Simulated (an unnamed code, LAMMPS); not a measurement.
## Random Si-Ge alloy, 5x5x5 cubic cells, lattice parameter by Vegard's rule

Cell 27.72 × 27.72 × 27.72 Å, Si743Ge257, 1000 atoms. Prepared with Tersoff's 1989 multicomponent potential (SiCGe.tersoff) (LAMMPS): minimisation of the atoms' positions in a fixed cell, which is too large for this potential (under a tension of 2.7 GPa).

That structure was relaxed on in the same cell (tension 0.4 GPa) with PBE, support functions at accuracy medium on the grid of 370 eV (unnamed code). Basis: localised support functions (accuracy medium) on a full density matrix. k-points: zone centre alone; occupations: Fermi-Dirac, 0.020 eV; spin polarisation not allowed. No spin-orbit coupling.

What does DFT change in the classical structure?

The energy falls by 0.4 meV an atom over 3 steps; atoms move by 0.013 Å root mean square, 0.03 Å at most.
| quantity | classical minimum | after DFT steps |
|---|---|---|
| 4-fold atoms (%) | 100.0 | 100.0 |
| spread of bond angles (°) | 0.9 | 1.1 |
